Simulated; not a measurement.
Start from CsSnBr3 in the cubic perovskite structure (space group Pm-3m, No. 221; a = 5.828 Å).

Calculations: r2SCAN/PAW, scalar-relativistic without spin-orbit coupling.

Before the change:

Electron mass: 0.046, 0.82, 0.82 mₑ (at R)
Band gap: 0.64 eV
Density: 4.12 g/cm³
Shortest interatomic distance: 2.914 Å

It is then changed as follows: hydrostatic tension (pressure −2 GPa).

**Question.** What does the calculation give for the electron mass after the change?

**Answer.** The electron mass (degenerate bands, along [100]) changes from 0.046, 0.82, 0.82 mₑ (at R) to 0.077, 0.97, 0.97 mₑ (at R).

**Question.** How does this affect the band gap?

**Answer.** The band gap increases by 0.593 eV, from 0.64 eV to 1.24 eV.

**Question.** Estimate the effect on the density.

**Answer.** The density shrinks by 0.46 g/cm³, from 4.12 g/cm³ to 3.66 g/cm³.

**Question.** What does the calculation give for the shortest interatomic distance after the change?

**Answer.** The shortest interatomic distance grows by 0.119 Å to 3.033 Å.

Load acts through the strain it causes; cell and atoms are relaxed under it. Masses are band curvatures over ±0.01 Å⁻¹ around the edge. Stability against distortions was not tested. Many cubic perovskites are stable only at high temperature; tilts and polar distortions were not tested.
